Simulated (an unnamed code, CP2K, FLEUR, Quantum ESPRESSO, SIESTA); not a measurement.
# Code comparison for MgF2 (Pnnm, 6 atoms in the cell)

Self-consistent single point.

```yaml
crystal:
  lattice:
    - [4.57943, 0.00000, 0.00000]
    - [0.00000, 4.66913, 0.00000]
    - [0.00000, 0.00000, 3.04935]
  atoms:
    - { symbol: Mg, position: [0.50000, 0.50000, 0.50000] }
    - { symbol: Mg, position: [0.00000, 0.00000, 0.00000] }
    - { symbol: F, position: [0.78583, 0.17982, 0.50000] }
    - { symbol: F, position: [0.21417, 0.82018, 0.50000] }
    - { symbol: F, position: [0.28583, 0.32018, 0.00000] }
    - { symbol: F, position: [0.71417, 0.67982, 0.00000] }
```

Shared settings, as the unnamed code writes them: kpoints.mp_grid.grid = 6 6 9; scf.occupations.method = fixed. Potentials and cutoffs stand in the table.

```csv
code,model,pressure (GPa),largest force (eV/Å),gap on the mesh (eV),cutoff
unnamed code,"PBEsol, PAW files made with PBE",0.32,0.051,6.988,default
FLEUR,"PBEsol, all-electron FLAPW (FLEUR), scalar-relativistic valence",–,0.054,7.160,Kmax 4.3 1/bohr
CP2K,"PBEsol, GPW, DZVP-MOLOPT-SR-GTH basis, GTH-PBE potentials (GTH_POTENTIALS)",4.06,0.069,6.792,grid 1000 Ry
SIESTA,"GGA PBEsol, numerical atomic orbitals DZP, PseudoDojo PBEsol standard norm-conserving potentials (rewritten from UPF to PSML)",-3.31,0.073,6.757,grid 300 Ry
Quantum ESPRESSO,"PBEsol, SSSP 1.1.2 precision (PBE) pseudopotentials",-0.33,0.054,6.963,75 Ry
```

A dash marks a value that a program does not give, or that is left out as unsure.

Gaps are read on the mesh.

The spread over the programs that give each value: pressure within 7.37 GPa; largest force within 0.022 eV/Å; gap on the mesh within 0.403 eV.

CP2K and SIESTA use small atom-centred bases, whose incompleteness enters pressures, forces and empty levels differently from a plane-wave cutoff. FLEUR treats all electrons, but the usual bases taken here (sphere radii, linearisation, local orbitals, empty states) were not tested for convergence, so the values are no reference for the others. The unnamed code's pressure is given at a fixed set of plane waves, as the other plane-wave codes print theirs; with its correction for the finite basis it is 0.75 GPa (the shift of 0.43 GPa shows how far the cutoff is from converged). In the pressure, CP2K (by 4.07) and SIESTA (by 3.31) lie more than 1 GPa from the median of the plane-wave programs. In the gap, FLEUR (by 0.185), CP2K (by 0.183) and SIESTA (by 0.218) lie more than 0.12 eV from the median of the plane-wave programs.

The starting cell comes from a database of computed structures (which also holds hypothetical and non-ambient phases and stackings), without a prior relaxation at this level. Its lattice was rescaled by a random factor within 2.5 % of one.

Left out of this page: Elk (unsound by tests on forces, stress, charge or solver warnings).

Keys are those of the unnamed code.
